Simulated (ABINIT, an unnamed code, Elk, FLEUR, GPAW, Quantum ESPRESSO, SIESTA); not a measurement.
One structure in several programs: BeO (P6_3mc, 8 atoms in the cell)

Self-consistent single point.

```xyz
8
Lattice="2.6831 0.0000 0.0000 -1.3415 2.3236 0.0000 0.0000 0.0000 8.7837" Properties=species:S:1:pos:R:3 pbc="T T T"
Be     0.0000     0.0000     0.0000
Be     0.0000     0.0000     4.3919
Be     1.3415     0.7745     6.5894
Be     0.0000     1.5491     2.1975
O      0.0000     0.0000     7.1338
O      0.0000     0.0000     2.7419
O      1.3415     0.7745     4.9478
O      0.0000     1.5491     0.5559
```

All programs got the same cell, k-point mesh and kind of occupations (in the unnamed code's words: kpoints.mp_grid.grid = 7 7 2; scf.occupations.method = gaussian; scf.occupations.width = 0.2 eV); potentials, basis and cutoffs are each program's usual ones.

```json
[
 {"code": "FLEUR", "model": "PBE, all-electron FLAPW (FLEUR), scalar-relativistic valence", "largest force (eV/Å)": "0.235", "gap on the mesh (eV)": "7.705", "k-points": "16", "cutoff": "Kmax 4.3 1/bohr"},
 {"code": "SIESTA", "model": "GGA PBE, numerical atomic orbitals TZP, PseudoDojo PBE standard norm-conserving potentials (rewritten from UPF to PSML)", "largest force (eV/Å)": "0.263", "gap on the mesh (eV)": "7.646", "k-points": "53", "cutoff": "grid 350 Ry"},
 {"code": "unnamed code", "model": "PBE, default PAW files", "largest force (eV/Å)": "0.228", "gap on the mesh (eV)": "7.649", "k-points": "16", "cutoff": "420 eV"},
 {"code": "Quantum ESPRESSO", "model": "PBE, PseudoDojo standard norm-conserving (PBE) pseudopotentials", "largest force (eV/Å)": "0.227", "gap on the mesh (eV)": "7.708", "k-points": "16", "cutoff": "90 Ry"},
 {"code": "ABINIT", "model": "PBE, norm-conserving pseudopotentials (PseudoDojo nc-sr-05 PBE standard)", "largest force (eV/Å)": "0.232", "gap on the mesh (eV)": "7.708", "k-points": "16", "cutoff": "88 Ry"},
 {"code": "Elk", "model": "PBE, all-electron FP-LAPW, Elk's shipped species files, APW+lo basis with extra local orbitals", "largest force (eV/Å)": "–", "gap on the mesh (eV)": "7.668", "k-points": "16", "cutoff": "rgkmax 7.5"},
 {"code": "GPAW", "model": "PBE, GPAW PAW datasets PBE (gpaw-data 1.0.1)", "largest force (eV/Å)": "0.230", "gap on the mesh (eV)": "–", "k-points": "16", "cutoff": "900 eV"}
]
```

Size of the force on each atom (eV/Å): Sizes of forces hide their directions.

```
code                Be1    Be2    Be3    Be4     O5     O6     O7     O8
----------------  -----  -----  -----  -----  -----  -----  -----  -----
FLEUR             0.154  0.154  0.047  0.047  0.127  0.127  0.235  0.235
SIESTA            0.124  0.124  0.090  0.090  0.212  0.212  0.263  0.263
unnamed           0.150  0.150  0.047  0.047  0.124  0.124  0.228  0.228
Quantum ESPRESSO  0.149  0.149  0.048  0.048  0.126  0.126  0.227  0.227
ABINIT            0.154  0.154  0.044  0.044  0.122  0.122  0.232  0.232
GPAW              0.143  0.143  0.045  0.045  0.131  0.131  0.230  0.230
```

A dash marks a value that a program does not give, or that is left out as unsure.

No gap is tabulated for GPAW: it is not read from that output, or partly filled or unconverged empty levels leave it unsure.

Gaps are read on the mesh.

The spread over the programs that give each value: largest force within 0.036 eV/Å; gap on the mesh within 0.062 eV.

The starting cell was generated: these elements placed on a structure prototype, without a prior relaxation; it need not be a known phase or ordering of this composition. Its lattice was rescaled by a random factor within 2.5 % of one. On the unnamed code's run: In the base run, with a pressure of about 5 GPa the cell is away from its equilibrium volume at this level.

Question: Why do the programs differ, and what cannot be compared?

Answer: Differences of this kind can come from the potentials, where these differ, and from what each basis and cutoff leave unconverged. The valence holds different numbers of electrons (FLEUR 32, SIESTA 40, the unnamed code 32, Quantum ESPRESSO 40, ABINIT 40, GPAW 32). The zero of total energies and Fermi levels follows the potentials and each program's conventions, so they are not compared here. SIESTA uses small atom-centred bases, whose incompleteness enters pressures, forces and empty levels differently from a plane-wave cutoff. FLEUR and Elk treat all electrons, but the usual bases taken here (sphere radii, linearisation, local orbitals, empty states) were not tested for convergence, so the values are no reference for the others. The programs reduce the same mesh by symmetry to different extents, which changes the work and not the result. In the force vectors, SIESTA (by 0.087) lies more than 0.08 eV/Å from the median of the plane-wave programs.

Left out of this page: CP2K (unsound by tests on forces, stress, charge or solver warnings).

Keys are those of the unnamed code.
